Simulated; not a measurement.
The parent structure is W (space group Pm-3n, No. 223; a = 5.033 Å).

Perturbation: a negative pressure, −1 GPa.

Levels (PAW): PBEsol (420 eV, without spin-orbit coupling); PBEsol+SOC (420 eV, with spin-orbit coupling).

The geometry is relaxed with PBEsol.

* **PBEsol pressure**: -1.0 GPa

Question: Predict the pressure from PBEsol+SOC.

Answer: The pressure increases by 0.4 GPa (-1.0 GPa → -0.6 GPa).

Single points use the geometry relaxed with PBEsol. The spin-orbit shifts are approximate. Load acts through the strain it causes; cell and atoms are relaxed under it. Stability against distortions was not tested. The runs without spin-orbit coupling are not spin-polarised. This is not the structure that W has at room temperature and ambient pressure.
